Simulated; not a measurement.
```yaml
crystal:
  lattice:
    - [3.95450, 3.95654, -0.00109]
    - [-3.80850, 3.80916, -0.00085]
    - [0.00092, 0.00270, 10.49108]
  atoms:
    - { symbol: Hf, position: [0.56591, 0.96558, 0.25549] }
    - { symbol: Ce, position: [0.51733, 0.02618, 0.74591] }
    - { symbol: Hf, position: [0.93976, 0.46550, 0.25556] }
    - { symbol: Ce, position: [0.98820, 0.52616, 0.74599] }
    - { symbol: Ce, position: [0.01729, 0.02621, 0.00447] }
    - { symbol: Hf, position: [0.06587, 0.96554, 0.49492] }
    - { symbol: Ce, position: [0.48816, 0.52612, 0.00440] }
    - { symbol: Hf, position: [0.43978, 0.46547, 0.49487] }
    - { symbol: O, position: [0.32958, 0.83950, 0.12404] }
    - { symbol: O, position: [0.31328, 0.75036, 0.61204] }
    - { symbol: O, position: [0.69244, 0.25048, 0.13845] }
    - { symbol: O, position: [0.67624, 0.33947, 0.62629] }
    - { symbol: O, position: [0.14273, 0.64271, 0.38992] }
    - { symbol: O, position: [0.23223, 0.77031, 0.87309] }
    - { symbol: O, position: [0.86256, 0.14278, 0.36072] }
    - { symbol: O, position: [0.77307, 0.27049, 0.87742] }
    - { symbol: O, position: [0.17619, 0.33944, 0.12411] }
    - { symbol: O, position: [0.19252, 0.25034, 0.61206] }
    - { symbol: O, position: [0.81340, 0.75055, 0.13849] }
    - { symbol: O, position: [0.82944, 0.83950, 0.62635] }
    - { symbol: O, position: [0.36256, 0.14274, 0.38977] }
    - { symbol: O, position: [0.27306, 0.27033, 0.87306] }
    - { symbol: O, position: [0.64268, 0.64281, 0.36060] }
    - { symbol: O, position: [0.73220, 0.77038, 0.87738] }
```

The numbers are results of PBE (plane waves to 420 eV, PAW), not measurements. No spin–orbit coupling; the runs are not spin-polarised; PBE gaps are too small against experiment; cerium has no Hubbard term. Its k-point mesh 5×5×2, Fermi–Dirac width 0.01 eV.

Q: Give the composition and order of this alloy cell, and its volume, bond lengths and gap.

A: A 24-atom cell of (Hf,Ce)O2 started in the tetragonal zirconia type structure, site fractions Hf 0.500, Ce 0.500, short-range order +0.33 among the nearest mixed sites of the first mixed sublattice (0 is random, a negative value favours unlike neighbours), space group Pca2_1 at the end, an ordered arrangement that its symmetry holds.
- volume per atom: 13.17 Å³
- Ce–O bonds (within 1.22 times the sum of covalent radii): 2.385 Å on average, from 2.283 to 2.599 (32)
- Hf–O bonds (within 1.22 times the sum of covalent radii): 2.110 Å on average, from 2.028 to 2.211 (24)
- PBE gap over the mesh and listed points off it: 1.90 eV
